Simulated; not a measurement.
The parent structure is PtS2 in the CdI2 type structure (space group P-3m1, No. 164; a = 3.5836 Å, c = 4.6564 Å; layered, stacked along the Cartesian z axis).

All numbers come from PBE-D3(BJ) (PAW, no SOC).

Base values:

```
Property           Result
---------------  --------
Band gap             zero
Volume per atom  17.26 Å³
```

It is then changed as follows: the layers are restacked (two layers a cell, second shifted by a/√3 one way, start P-3m1; a/√3 is a third of the long diagonal of a hexagonal layer's cell, and shifts in brackets are in units of the in-plane vectors) and relaxed.

Starting cell:

```
CELL_PARAMETERS angstrom
     -1.79180    -3.10349     0.00000
     -1.79180     3.10349     0.00000
      0.00000     0.00000    -9.31279
ATOMIC_POSITIONS crystal
  S  0.33333 0.66667 0.00000
  Pt 0.00000 0.00000 0.87050
  S  0.66667 0.33333 0.74100
  S  0.66667 0.33333 0.50000
  Pt 0.33333 0.66667 0.37050
  S  0.00000 0.00000 0.24100
```

Task: What happens to the band gap, gap character and volume per atom?

Result: The band gap changes from zero to 1.03 eV; the gap character (in this cell's own zone, which can be folded) amounts to indirect, K–Γ (73 % along) → k = (0, 0.267, -1/4) in the run's primitive reciprocal basis; the volume per atom goes up by 3.174 Å³ (17.26 Å³ → 20.44 Å³).

With Pt present, leaving out spin-orbit coupling can change the band edges. Stability against distortions was not tested. The final runs are not spin-polarised. The zero or small gap of PtS2 can change with the level of theory.
